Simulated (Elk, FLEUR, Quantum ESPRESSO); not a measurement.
Code comparison for EuO (Fm-3m, 2 atoms in the cell)

Self-consistent single point, at a second geometry (lattice scaled by 0.98). First geometry:

```yaml
crystal:
  lattice:
    - [0.00000, 2.57000, 2.57000]
    - [2.57000, 0.00000, 2.57000]
    - [2.57000, 2.57000, 0.00000]
  atoms:
    - { symbol: Eu, position: [0.00000, 0.00000, 0.00000], spin: 7.0 }
    - { symbol: O, position: [0.50000, 0.50000, 0.50000] }
```
(The spins are starting values, not results.)

Shared settings, as Quantum ESPRESSO writes them: occupations = smearing; smearing = fd; degauss = 0.00147 Ry; nspin = 2; K_POINTS = automatic 8 8 8 0 0 0. Potentials and cutoffs stand in the table.

```tsv
code	model	ΔF from the first geometry (meV/atom)	size of the net moment (μB/atom)	cutoff
Elk	PBE, all-electron FP-LAPW, Elk's shipped species files, default APW+lo basis	-12.4	3.49	default
FLEUR	PBE, all-electron FLAPW (FLEUR), scalar-relativistic valence	-3.8	3.48	Kmax 3.8 1/bohr
Quantum ESPRESSO	PBE, SSSP 1.1.2 efficiency (PBE) pseudopotentials	-7.6	3.46	55 Ry
```

On Elk's run: spin-orbit coupling is off. With one magnetic atom in the cell only a parallel order is possible. With U or open f shells several self-consistent states can exist. The f electrons are in the valence without U or exact exchange, which can misplace them near the Fermi level. Spin-orbit terms, which matter for f shells, are left out.

The spread over the programs that give each value: ΔF from the first geometry within 8.6 meV/atom; size of the net moment within 0.03 μB/atom.

Elk and FLEUR treat all electrons, but the usual bases taken here (sphere radii, linearisation, local orbitals, empty states) were not tested for convergence, so the values are no reference for the others.

The starting cell has typed, rounded lattice constants, without a prior relaxation at this level. For this run, on top of that: lattice scaled by 0.98.

Left out of this page: unnamed code (with a known weakness of the program).
